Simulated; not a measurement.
rock salt SnTe, (110) cell, on its own PBE lattice.

```
CELL_PARAMETERS angstrom
      4.53255     0.00000     0.00000
      0.00000     6.41000     0.00000
      0.00000     0.00000     4.53255
ATOMIC_POSITIONS crystal
  Sn 0.00000 0.00000 0.00000
  Te 0.00000 0.50000 0.00000
  Sn 0.50000 0.50000 0.50000
  Te 0.50000 0.00000 0.50000
```

Methods: PBE (plane waves to 420 eV, PAW); PBE with spin-orbit coupling (plane waves to 420 eV, PAW); HSE06 (plane waves to 420 eV, PAW); HSE06 with spin-orbit coupling (plane waves to 420 eV, PAW). Geometries and values that name no level are of the first. Values not marked SOC have no spin–orbit coupling. Its k-point mesh 7×5×7, Fermi–Dirac width 0.01 eV. HSE06 ran on meshes of its own (5×3×5, 4×3×4); its edges and gaps are taken over the mesh and over extra points off it, mostly where PBE has its edges.

All levels ran on one geometry.

| level | mesh | gap (eV) | valence edge over the mean potential (eV) | conduction edge (eV) |
|---|---|---|---|---|
| PBE | 7×5×7 | 0.05 | – | – |
| HSE06 | 5×3×5 | 0.29 | 1.08 | 1.37 |
| PBE+SOC | 7×5×7 | 0.11 | 1.13 | 1.23 |
| HSE06+SOC | 4×3×4 | 0.09 | – | – |
